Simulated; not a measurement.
## epsilon TaN (0 0 1) on 3C silicon carbide (1 1 1) (film strained to the substrate, started from cuts of the bulks and a machine-learned relaxation)

A periodic stack without vacuum, epsilon TaN (0 0 1) on 3C silicon carbide (1 1 1) (film strained to the substrate, started from cuts of the bulks and a machine-learned relaxation): substrate slab C18Si18, film Ta11N9, surface cells [[1, -2], [1, 1]] and [[-1, -1], [1, 0]], film strained by +2.6 and +2.6 %, outermost planes Si/C and Ta/Ta as cut, which need not be the usual terminations and can put a slab off its formula.

The start was prepared with a machine-learned potential, and the result is one local minimum, with the in-plane cell held and forces under 0.04 eV/Å; the film can end far from its bulk form.

The numbers are results of PBE (plane waves to 420 eV, PAW), not measurements. Scalar-relativistic, without spin–orbit coupling; the runs are not spin-polarised; PBE gaps are too small against experiment. Its k-point mesh 6×6×1, Fermi–Dirac width 0.05 eV.

- interface area = 24.9 Å²
- period = 25.67 Å
- gaps between the outermost planes at the two interfaces = 1.73 and 1.95 Å
- C–Ta contacts across the interfaces within 1.22 times the sum of covalent radii = 8, mean 2.48 Å
- Si–Ta contacts across the interfaces within 1.22 times the sum of covalent radii = 8, mean 2.63 Å
- estimate of the barrier = withheld, since the two interfaces are unlike
- slope of the mean potential energy in the substrate = +4.7 MV/cm × e

```yaml
crystal:
  lattice:
    - [5.36444, 0.00008, -0.04558]
    - [-2.68244, 4.64536, -0.04642]
    - [-0.67478, 1.93507, 25.64728]
  atoms:
    - { symbol: C, position: [0.91118, 0.00133, 0.06386] }
    - { symbol: C, position: [0.57789, 0.33566, 0.06087] }
    - { symbol: C, position: [0.24450, 0.66894, 0.06087] }
    - { symbol: C, position: [0.91128, 0.30385, 0.16006] }
    - { symbol: C, position: [0.57665, 0.63462, 0.15999] }
    - { symbol: C, position: [0.24589, 0.96924, 0.15998] }
    - { symbol: C, position: [0.91120, 0.60383, 0.25861] }
    - { symbol: C, position: [0.57794, 0.93606, 0.25861] }
    - { symbol: C, position: [0.24445, 0.26931, 0.25861] }
    - { symbol: C, position: [0.91116, 0.90498, 0.35720] }
    - { symbol: C, position: [0.57925, 0.23692, 0.35712] }
    - { symbol: C, position: [0.24308, 0.56883, 0.35712] }
    - { symbol: C, position: [0.91116, 0.20289, 0.45927] }
    - { symbol: C, position: [0.57777, 0.53801, 0.45371] }
    - { symbol: C, position: [0.24452, 0.87138, 0.45371] }
    - { symbol: C, position: [0.91109, 0.52073, 0.55755] }
    - { symbol: C, position: [0.56050, 0.81949, 0.55755] }
    - { symbol: C, position: [0.26171, 0.17009, 0.55755] }
    - { symbol: Si, position: [0.91119, 0.68727, 0.03695] }
    - { symbol: Si, position: [0.58810, 0.01027, 0.03697] }
    - { symbol: Si, position: [0.23425, 0.33332, 0.03696] }
    - { symbol: Si, position: [0.91127, 0.97703, 0.13670] }
    - { symbol: Si, position: [0.57799, 0.31075, 0.13543] }
    - { symbol: Si, position: [0.24461, 0.64408, 0.13543] }
    - { symbol: Si, position: [0.91121, 0.27865, 0.23436] }
    - { symbol: Si, position: [0.57705, 0.61035, 0.23424] }
    - { symbol: Si, position: [0.24537, 0.94452, 0.23424] }
    - { symbol: Si, position: [0.91117, 0.57897, 0.33278] }
    - { symbol: Si, position: [0.57762, 0.91129, 0.33278] }
    - { symbol: Si, position: [0.24472, 0.24484, 0.33278] }
    - { symbol: Si, position: [0.91116, 0.88418, 0.43134] }
    - { symbol: Si, position: [0.58319, 0.21219, 0.43131] }
    - { symbol: Si, position: [0.23914, 0.54016, 0.43131] }
    - { symbol: Si, position: [0.91111, 0.17625, 0.53915] }
    - { symbol: Si, position: [0.57775, 0.51394, 0.52600] }
    - { symbol: Si, position: [0.24445, 0.84728, 0.52599] }
    - { symbol: Ta, position: [0.91118, 0.12886, 0.68149] }
    - { symbol: Ta, position: [0.57785, 0.48103, 0.62503] }
    - { symbol: Ta, position: [0.24450, 0.81435, 0.62503] }
    - { symbol: N, position: [0.91117, 0.51362, 0.68039] }
    - { symbol: N, position: [0.29558, 0.12925, 0.68038] }
    - { symbol: N, position: [0.52677, 0.74486, 0.68038] }
    - { symbol: Ta, position: [0.91115, 0.09157, 0.79329] }
    - { symbol: Ta, position: [0.57781, 0.44405, 0.73584] }
    - { symbol: Ta, position: [0.24452, 0.77743, 0.73584] }
    - { symbol: N, position: [0.91115, 0.48117, 0.79277] }
    - { symbol: N, position: [0.30056, 0.09175, 0.79278] }
    - { symbol: N, position: [0.52175, 0.70235, 0.79278] }
    - { symbol: Ta, position: [0.91110, 0.05406, 0.90588] }
    - { symbol: Ta, position: [0.57777, 0.40635, 0.84887] }
    - { symbol: Ta, position: [0.24447, 0.73971, 0.84887] }
    - { symbol: N, position: [0.91107, 0.43966, 0.90468] }
    - { symbol: N, position: [0.29639, 0.05443, 0.90469] }
    - { symbol: N, position: [0.52586, 0.66922, 0.90468] }
    - { symbol: Ta, position: [0.57781, 0.36880, 0.96105] }
    - { symbol: Ta, position: [0.24465, 0.70246, 0.96105] }
```
